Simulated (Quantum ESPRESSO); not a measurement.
## A self-consistent single point of Si2Ni (Fm-3m, 3 atoms in the cell) with Quantum ESPRESSO

Level of theory: PBE, SSSP 1.1.2 efficiency (PBE) pseudopotentials (plane waves; Quantum ESPRESSO).

The input file:

```fortran
&CONTROL
   calculation = 'scf',
   prefix = 'si2ni',
   outdir = './work',
   pseudo_dir = './',
   tprnfor = .true.,
   tstress = .true.,
/
&SYSTEM
   ibrav = 0,
   nat = 3,
   ntyp = 2,
   ecutwfc = 50,
   ecutrho = 400,
   occupations = 'smearing',
   smearing = 'gauss',
   degauss = 0.0036749,
/
&ELECTRONS
   conv_thr = 1.0d-10,
   mixing_beta = 0.3,
/
ATOMIC_SPECIES
Si    28.0850  Si.pbe-n-rrkjus_psl.1.0.0.UPF
Ni    58.6934  ni_pbe_v1.4.uspp.F.UPF
CELL_PARAMETERS {angstrom}
   0.0000000000     2.7157780000     2.7157780000
   2.7157780000     0.0000000000     2.7157780000
   2.7157780000     2.7157780000     0.0000000000
ATOMIC_POSITIONS {bohr}
Si    2.5660383176    2.5660383176    2.5660383176
Si    7.6981149529    7.6981149529    7.6981149529
Ni    0.0000000000    0.0000000000    0.0000000000
K_POINTS {automatic}
11 11 11  0 0 0
```

Output, abridged:

```
     Message from routine setup:
     using ibrav=0 with symmetry is DISCOURAGED, use correct ibrav instead
     G-vector sticks info
     --------------------
     sticks:   dense  smooth     PW     G-vecs:    dense   smooth      PW
     Sum        1459     733    223                36613    12939    2229

     bravais-lattice index     =            0
     lattice parameter (alat)  =       7.2579  a.u.
     unit-cell volume          =     270.3394 (a.u.)^3
     number of atoms/cell      =            3
     number of atomic types    =            2
     number of electrons       =        26.00
     number of Kohn-Sham states=           17
     kinetic-energy cutoff     =      50.0000  Ry
     charge density cutoff     =     400.0000  Ry
     scf convergence threshold =      1.0E-10
     mixing beta               =       0.3000
     number of iterations used =            8  plain     mixing
     Exchange-correlation=  SLA  PW   PBX  PBC
                           (   1   4   3   4   0   0   0)

     crystal axes: (cart. coord. in units of alat)
               a(1) = (   0.000000   0.707107   0.707107 )
               a(2) = (   0.707107   0.000000   0.707107 )
               a(3) = (   0.707107   0.707107   0.000000 )

     reciprocal axes: (cart. coord. in units 2 pi/alat)
               b(1) = ( -0.707107  0.707107  0.707107 )
               b(2) = (  0.707107 -0.707107  0.707107 )
               b(3) = (  0.707107  0.707107 -0.707107 )

     ./Si.pbe-n-rrkjus_psl.1.0.0.UPF
     Pseudo is Ultrasoft + core correction, Zval =  4.0
     Using radial grid of 1141 points,  6 beta functions with:
     Q(r) pseudized with 0 coefficients

     ./ni_pbe_v1.4.uspp.F.UPF
     Pseudo is Ultrasoft + core correction, Zval = 18.0
     Using radial grid of  865 points,  6 beta functions with:
     Q(r) pseudized with 10 coefficients,  rinner =    0.980   0.980   0.980
                                                       0.980   0.980

     atomic species   valence    mass     pseudopotential
     Si                4.00    28.08500     Si( 1.00)
     Ni               18.00    58.69340     Ni( 1.00)

     48 Sym. Ops., with inversion, found

   Cartesian axes

     site n.     atom                  positions (alat units)
         1        Si     tau(   1) = (   0.3535534   0.3535534   0.3535534  )
         2        Si     tau(   2) = (   1.0606602   1.0606602   1.0606602  )
         3        Ni     tau(   3) = (   0.0000000   0.0000000   0.0000000  )

     number of k points=    56  Gaussian smearing, width (Ry)=  0.0037
                       cart. coord. in units 2pi/alat
        k(    1) = (   0.0000000   0.0000000   0.0000000), wk =   0.0015026
        k(    2) = (   0.0642824   0.0642824  -0.0642824), wk =   0.0120210
        k(    3) = (   0.1285649   0.1285649  -0.1285649), wk =   0.0120210
   [... 53 lines left out ...]

     Dense  grid:    36613 G-vectors     FFT dimensions: (  48,  48,  48)

     Smooth grid:    12939 G-vectors     FFT dimensions: (  36,  36,  36)

     Initial potential from superposition of free atoms

     starting charge      23.9989, renormalised to      26.0000

     Self-consistent Calculation

     iteration #  1     ecut=    50.00 Ry     beta= 0.30
     Davidson diagonalization with overlap
     ethr =  1.00E-02,  avg # of iterations =  6.4

     total energy              =    -349.19925930 Ry
     estimated scf accuracy    <      52.01080027 Ry

     iteration #  2     ecut=    50.00 Ry     beta= 0.30
     Davidson diagonalization with overlap
     ethr =  1.00E-02,  avg # of iterations =  3.1

     total energy              =    -366.13264729 Ry
     estimated scf accuracy    <      18.51532770 Ry

     iteration #  3     ecut=    50.00 Ry     beta= 0.30
     Davidson diagonalization with overlap
     ethr =  1.00E-02,  avg # of iterations =  2.0

     total energy              =    -366.27925460 Ry
     estimated scf accuracy    <       4.35798535 Ry

   [... 24 blocks of this kind left out ...]

     iteration # 28     ecut=    50.00 Ry     beta= 0.30
     Davidson diagonalization with overlap
     ethr =  1.41E-12,  avg # of iterations =  2.0

     total energy              =    -366.19421579 Ry
     estimated scf accuracy    <          1.6E-10 Ry

     iteration # 29     ecut=    50.00 Ry     beta= 0.30
     Davidson diagonalization with overlap
     ethr =  5.99E-13,  avg # of iterations =  1.0

     End of self-consistent calculation

          k = 0.0000 0.0000 0.0000 (  1639 PWs)   bands (ev):

   -91.6719 -52.0718 -52.0718 -52.0718  -0.8141   7.8127   7.8127   7.8127
     9.5016   9.5016  12.5063  14.6313  14.6313  14.6313  15.2207  15.2207
    15.2207

          k = 0.0643 0.0643-0.0643 (  1612 PWs)   bands (ev):

   -91.6719 -52.0719 -52.0719 -52.0719  -0.6927   7.5554   7.8515   7.8515
     9.4789   9.4789  12.3622  13.5899  14.0781  14.0781  15.7595  15.7595
    16.5177

   [... 54 blocks of this kind left out ...]

     the Fermi energy is    12.9255 ev

!    total energy              =    -366.19421579 Ry
     estimated scf accuracy    <          7.1E-12 Ry
     smearing contrib. (-TS)   =      -0.00011782 Ry
     internal energy E=F+TS    =    -366.19409797 Ry

     The total energy is F=E-TS. E is the sum of the following terms:
     one-electron contribution =    -292.11171462 Ry
     hartree contribution      =     158.89417962 Ry
     xc contribution           =     -48.05727543 Ry
     ewald contribution        =    -184.91928755 Ry

     convergence has been achieved in  29 iterations

     Forces acting on atoms (cartesian axes, Ry/au):

     atom    1 type  1   force =    -0.00000000    0.00000000   -0.00000000
   [... zero for the other atoms too ...]

     Total force =     0.000000     Total SCF correction =     0.000000

          total   stress  (Ry/bohr**3)                   (kbar)     P=       13.30
   0.00009043  -0.00000000   0.00000000           13.30       -0.00        0.00
  -0.00000000   0.00009043   0.00000000           -0.00       13.30        0.00
   0.00000000   0.00000000   0.00009043            0.00        0.00       13.30

   JOB DONE.
```

The run converged in 29 iterations.

The starting cell comes from a database of computed structures (which also holds hypothetical and non-ambient phases and stackings), without a prior relaxation at this level. Its lattice was rescaled by a random factor within 2.5 % of one. Spin polarisation is off.

Cost on one core of a shared machine: roughly 50 s.
